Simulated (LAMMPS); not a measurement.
Impacts with the tilt varied (azimuth 22°, or 0° at normal incidence); first case: 10 independent impacts of a 1000 eV Si atom on a fresh (001) slab of C (diamond structure) at 300 K, 0° from the normal (azimuth 0°), each followed for 6.6 ps in a slab 60 Å deep.

Level of theory: classical MD, pair style tersoff/zbl, file SiC.tersoff.zbl; code LAMMPS.

| tilt (°) | sputter yield | vacant sites deeper than 4 Å under the surface | mean depth of stopped ions | reflected |
|---|---|---|---|---|
| 0 | 0.2 ± 0.1 atoms/ion | 4.4 ± 0.6 | 9 ± 1 Å | 0 of 10 |
| 7 | 0 atoms/ion | 4.2 ± 0.4 | 11.5 ± 0.7 Å | 0 of 9 |
| 45 | 1.7 ± 0.6 atoms/ion | 3.4 ± 0.5 | 7.7 ± 0.8 Å | 0 of 9 |
| 65 | 2.7 ± 0.6 atoms/ion | 1.7 ± 0.4 | 5 ± 1 Å | 1 of 9 |

Caution: no electronic stopping, which lengthens ranges.

Caution: depths under zero lie above the old surface, the extra atoms can include the ion, and sites are counted after a short relaxation.

Caution: the (001) face starts bulk-cut, without dimer rows.

Uncertainties are statistical and leave out the potential's own error.
